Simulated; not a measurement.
This concerns the energy of one form of TiC2 over another. The value is E(A) − E(B), in meV per atom.

A: TiC2 (P-3m1), 3 atoms in the cell; this is a structure built by hand that this text hasn't matched to a measured one; spin state with PBE: run without spin, k-point mesh 18×18×10 on the run's own vectors.
```xyz
3
Lattice="2.6130 0.0000 0.0000 -1.3065 2.2630 0.0000 0.0000 0.0000 4.2136" Properties=species:S:1:pos:R:3 pbc="T T T"
Ti     0.0000     0.0000     0.0000
C      0.0000     1.5086     2.3191
C      1.3065     0.7543     1.8944
```

B: TiC2 (P6/mmm), 3 atoms in the cell; this is a structure built by hand that this text hasn't matched to a measured one; spin state with PBE: run without spin, k-point mesh 18×18×10 on the run's own vectors.
```
TiC2
1.0
    2.67068     0.00000     0.00000
   -1.33534     2.31288     0.00000
    0.00000     0.00000     3.86091
Ti C
1 2
Direct
  0.00000   0.00000   0.00000
  0.33333   0.66667   0.50000
  0.66667   0.33333   0.50000
```

All numbers come from an electronic-structure code, plane waves with PAW, the program's default PAW set, cutoff 420 eV. The structures are at rest with PBE. Neutral cells; Fermi-Dirac smearing of at most 0.05 eV in the solids, energies taken to zero width. A dispersion term (D3(BJ), or D4 for r2SCAN) was computed beside these levels and is taken off wherever the name lacks it. Nuclei at rest; no vibrational terms. No phonons were computed, so the higher form may be unstable once its symmetry is let go.

Estimate the value that PBE returns for this input.

-104 meV/atom for A less B, so TiC2 (P-3m1) (A) lies lower.
